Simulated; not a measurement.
A structure of TiAl3 (0 0 1) on monoclinic HfO2 (1 0 0) (film strained to the substrate, faces as cut) off equilibrium:

```xyz
56
Lattice="5.3525 0.0000 0.0869 0.0000 5.2120 -0.0664 0.4550 0.9461 26.9146" Properties=species:S:1:pos:R:3 pbc="T T T"
Hf     1.9756     2.4897     4.9620
Hf     0.2275     2.2026     2.2070
Hf     2.9002    -0.2419     2.2770
Hf     4.6482     4.7615     4.9758
O      2.9737     3.9384     3.9410
O      4.5930     0.6358     3.2557
O      1.9218     1.3525     3.2029
O      0.2970     3.2818     3.9167
O      3.5978     0.9308     0.6733
O      4.3009     3.5302     1.3572
O      1.6219     3.6095     1.3147
O      0.9163     0.9851     0.6304
Hf     0.9940     2.6483    10.0244
Hf     4.7091     2.1592     7.2990
Hf     2.0328     5.1550     7.2622
Hf     3.7433     4.8280    10.0412
O      2.0667     4.0315     8.9835
O      3.7629     0.6590     8.3385
O      1.0237     1.4332     8.3055
O      4.6806     3.2930     8.9847
O      3.2351     1.0516     5.8911
O      3.4511     3.6171     6.3686
O      0.7854     3.6727     6.3464
O      0.5675     1.0057     5.8297
O      2.2748     1.0995    10.7232
O      2.6408     3.5509    11.4281
O      5.3138     4.0588    11.2904
O      4.7939     1.3888    11.2192
Ti     1.1686     2.9214    19.6377
Ti     3.8411     5.5298    19.6483
Al     1.1685     5.5279    19.6077
Al     3.8435     2.9213    19.6830
Al     3.2226     1.9231    11.9936
Al     5.2493     4.0156    13.1194
Al     5.4960     1.3812    13.1418
Al     2.5404     4.2869    13.1807
Ti     1.1969     5.4068    15.2471
Ti     3.9843     2.8876    15.2589
Al     1.3147     2.7920    15.2126
Al     3.8916     5.5146    15.2094
Al     5.2184     1.5885    17.5092
Al     2.5577     4.1808    17.4270
Al     2.5476     1.5784    17.4597
Al     5.2221     4.1900    17.4761
Al     2.4494     1.6683    21.8965
Al     5.1391     4.2662    21.8957
Al     5.1239     1.6622    21.9374
Al     2.4615     4.2740    21.8586
Ti     1.0437     5.5870    24.0015
Ti     3.7558     3.0596    24.0816
Al     1.0730     2.9930    24.0740
Al     3.7204     5.6558    24.0855
Al     5.4079     1.6541    26.3844
Al     2.1009     4.5266    26.3504
Al     2.7243     1.9553    26.3231
Al     4.7727     4.3157    26.4011
```

These are PBE (plane waves to 420 eV, PAW) values and carry that method's errors. Spin–orbit coupling is left out; the runs are not spin-polarised. Its k-point mesh 5×5×1, Fermi–Dirac width 0.05 eV.

**Question.** What forces act on the atoms (eV/Å, in the order given), and what is the pressure?

**Answer.** 
```csv
atom,Fx,Fy,Fz
Hf1,0.196,0.048,0.663
Hf2,-0.128,-0.187,0.532
Hf3,-0.129,0.182,0.458
Hf4,0.188,-0.008,0.631
O5,0.064,0.115,-0.348
O6,-0.046,0.054,-0.133
O7,-0.066,-0.066,-0.141
O8,0.044,-0.151,-0.362
O9,0.027,-0.476,-0.194
O10,0.064,-0.076,-0.957
O11,0.065,-0.078,-0.968
O12,0.030,0.313,-0.356
Hf13,-0.022,-0.033,-0.138
Hf14,-0.234,-0.071,-0.394
Hf15,-0.242,-0.015,-0.374
Hf16,0.246,-0.030,-0.161
O17,0.072,0.099,-0.153
O18,0.038,-0.075,0.189
O19,0.063,0.085,0.225
O20,0.051,0.111,0.086
O21,0.054,0.059,-0.077
O22,-0.035,-0.062,0.011
O23,-0.075,0.017,0.010
O24,0.050,-0.032,-0.098
O25,-0.077,-0.078,0.671
O26,-0.232,0.232,0.876
O27,-0.085,-0.021,0.544
O28,0.331,0.038,0.916
Ti29,-0.042,0.018,0.052
Ti30,-0.010,-0.005,0.070
Al31,-0.047,-0.021,-0.014
Al32,0.001,0.064,-0.013
Al33,0.049,-0.016,0.013
Al34,-0.077,0.072,0.009
Al35,0.207,-0.057,0.047
Al36,0.102,0.203,0.031
Ti37,-0.045,-0.206,-0.859
Ti38,-0.213,-0.107,-0.905
Al39,-0.113,0.134,-0.096
Al40,0.055,-0.228,-0.080
Al41,0.057,-0.026,0.075
Al42,-0.087,0.063,0.094
Al43,-0.016,-0.032,0.099
Al44,0.050,-0.001,0.108
Al45,-0.006,0.043,-0.091
Al46,-0.036,-0.003,-0.084
Al47,0.045,-0.018,-0.074
Al48,-0.001,-0.004,-0.117
Ti49,-0.115,0.115,1.189
Ti50,-0.191,0.070,0.949
Al51,0.046,-0.037,0.118
Al52,0.053,0.120,0.195
Al53,0.007,-0.047,-0.523
Al54,0.022,0.097,-0.245
Al55,0.262,0.026,-0.557
Al56,-0.170,-0.109,-0.349
```

Pressure: 4.16 GPa.
